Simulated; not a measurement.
A working input for Zr3O (R-3c, 8 atoms in the cell) (DFT, PBEsol, plane waves, default PAW files made with PBE):

Input:
```yaml
# Zr3O
crystal:
  lattice:
    - [2.827315, 1.632351, 5.194123]
    - [-2.827315, 1.632351, 5.194123]
    - [0.000000, -3.264702, 5.194123]
  atoms:
    - { symbol: Zr, position: [0.591510, 0.908490, 0.250000] }
    - { symbol: Zr, position: [0.408490, 0.091510, 0.750000] }
    - { symbol: Zr, position: [0.250000, 0.591510, 0.908490] }
    - { symbol: Zr, position: [0.750000, 0.408490, 0.091510] }
    - { symbol: Zr, position: [0.908490, 0.250000, 0.591510] }
    - { symbol: Zr, position: [0.091510, 0.750000, 0.408490] }
    - { symbol: O, position: [0.000000, 0.000000, 0.000000] }
    - { symbol: O, position: [0.500000, 0.500000, 0.500000] }
basis:
  ecutwfc: 420.0
kpoints:
  mp_grid: { grid: [7, 7, 7] }
hamiltonian:
  xc: pbesol
  pseudopotentials: { kind: paw }
scf:
  occupations: { method: cold, width: 0.1 }
output:
  forces: true
  eigenvalues: true
  stress: true
```

The run converged: free energy E − TS (on the zero of these files) -25900.1434 eV; Fermi level (on the code's own zero) 14.63 eV; pressure -4.33 GPa; largest force (vector length) 0.082 eV/Å. Each of these slips is then made, one at a time:

(1)
```diff
+  max_iter: 40
+  convergence: { dr2_threshold: 1.0e-22 eV }
```

(2)
```diff
+  max_iter: 3
```

Predict the outcome of each change.


(1) A threshold far tighter than needed, beside a limit on iterations. The run converged in 19 iterations, and against the sound input the free energy is nearly the same (within 1 meV/atom), the pressure stays at -4.33 GPa and the largest force stays at 0.082 eV/Å. It cost iterations: the sound input took 7.

(2) An iteration limit that is too low. The run ended unconverged after 3 iterations.
```
did not converge after 3 iterations: dr2 = 3.00e-3 (threshold 1.00e-7), under the density mixer `msr1`, which `scf.mixing.algorithm: auto` chose by the deck's other keys (type `scf.mixing.algorithm: msr1` to keep it); raise `scf.max_iter`, which need not help a stalled SCF, or adjust the mixing (`scf.mixing`) or, under a smearing, its width (`scf.o [...]
```

The starting cell comes from a database of computed structures (which also holds hypothetical and non-ambient phases and stackings), without a prior relaxation at this level. In the base run, with a pressure of about -4 GPa the cell is away from its equilibrium volume at this level. The program's pressure includes its estimate of the finite-basis (Pulay) stress.

Left out of this page: 2 runs of the series stopped by limits of time or memory; 3 runs of the series outside the window shown, repeating another row's setting, or not comparable.
